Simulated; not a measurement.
Consider interstitial Cu in rhombohedral GeTe, charge state +1. Computed with PBE, PAW (plane waves to 420 eV).

54-site cell at the relaxed PBE lattice, one k-point at (0.125, 0.250, 0.250), smearing 0.01 eV, spin-restricted, no finite-size correction. Static, classical nuclei. Spin-orbit coupling is left out. The charge state is imposed; whether it is stable for some Fermi level was not computed. Sites that were not tried may lie lower.

Barriers: single points on a 2×2×2 k-point mesh shifted by half a step along c at the bands' geometries (they differ from the bands' own by up to 0.07 eV, and are uncertain by about as much).

Relaxed starting cell (atoms counted from 1):

```
CELL_PARAMETERS angstrom
     12.67939     0.00000     0.00000
     -6.33969    10.98067     0.00000
      0.00000     0.00000    10.92279
ATOMIC_POSITIONS crystal
  Ge 0.22520 0.11394 0.09558
  Ge 0.22842 0.45061 0.10057
  Ge 0.22656 0.78249 0.09817
  Ge 0.55860 0.11403 0.09621
  Ge 0.55652 0.44502 0.09817
  Ge 0.55466 0.77636 0.09811
  Ge 0.87276 0.07731 0.09712
  Ge 0.89063 0.44915 0.10264
  Ge 0.89108 0.77616 0.09906
  Te 0.99938 0.99679 0.23617
  Te 0.00150 0.34003 0.23780
  Te 0.00144 0.67100 0.23759
  Te 0.33254 0.00183 0.23357
  Te 0.33189 0.33335 0.23403
  Te 0.33387 0.67058 0.23675
  Te 0.66174 0.99686 0.23551
  Te 0.66491 0.33412 0.23573
  Te 0.66473 0.66641 0.23396
  Ge 0.11418 0.22232 0.43152
  Ge 0.11459 0.55904 0.43043
  Ge 0.11440 0.89032 0.43259
  Ge 0.44725 0.22407 0.43167
  Ge 0.44748 0.56059 0.42996
  Ge 0.44411 0.88975 0.43219
  Ge 0.77786 0.22283 0.43160
  Ge 0.78342 0.55869 0.42805
  Ge 0.77972 0.88965 0.43064
  Te 0.22293 0.11372 0.56912
  Te 0.22189 0.44618 0.56577
  Te 0.22169 0.77972 0.56821
  Te 0.55402 0.11189 0.56824
  Te 0.55682 0.44824 0.56685
  Te 0.55407 0.77967 0.56665
  Te 0.88727 0.11080 0.56690
  Te 0.88825 0.44580 0.56589
  Te 0.88866 0.77870 0.56644
  Ge 0.00078 0.99846 0.76107
  Ge 0.00534 0.33695 0.75765
  Ge 0.00136 0.66837 0.76239
  Ge 0.33552 0.00161 0.76497
  Ge 0.34507 0.33954 0.75694
  Ge 0.33684 0.66857 0.76332
  Ge 0.66803 0.99914 0.76256
  Ge 0.66618 0.34092 0.75878
  Ge 0.66742 0.66475 0.76316
  Te 0.11936 0.22360 0.89287
  Te 0.11002 0.55602 0.89820
  Te 0.10946 0.88884 0.90019
  Te 0.44430 0.22408 0.89961
  Te 0.44482 0.55655 0.89896
  Te 0.44298 0.88923 0.90101
  Te 0.76762 0.22194 0.89559
  Te 0.77658 0.55749 0.89935
  Te 0.77713 0.89015 0.90089
  Cu 0.97182 0.27978 0.00430
```
Cell charge +1.

End state 1 differs by these moves (Å; atoms that move under 0.08 Å are left out):

```
atom  element     Δx     Δy     Δz
----  -------  -----  -----  -----
7          Ge  -0.02   0.38   0.30
44         Ge  -0.03  -0.02  -0.07
45         Ge  -0.02  -0.07  -0.14
46         Te  -0.02   0.07   0.05
52         Te  -0.03   0.09   0.04
54         Te  -0.02  -0.16  -0.02
55         Cu  -0.02  -1.85  -1.08
```

Q: What forward and backward barriers to end state 1 does PBE, PAW give?

A: forward 0.22 eV, backward 0.24 eV; at the saddle point atom 55 has neighbours Ge at 2.44, Ge at 2.52; Te at 2.46, Te at 2.47 Å. The program found a first-order saddle point.
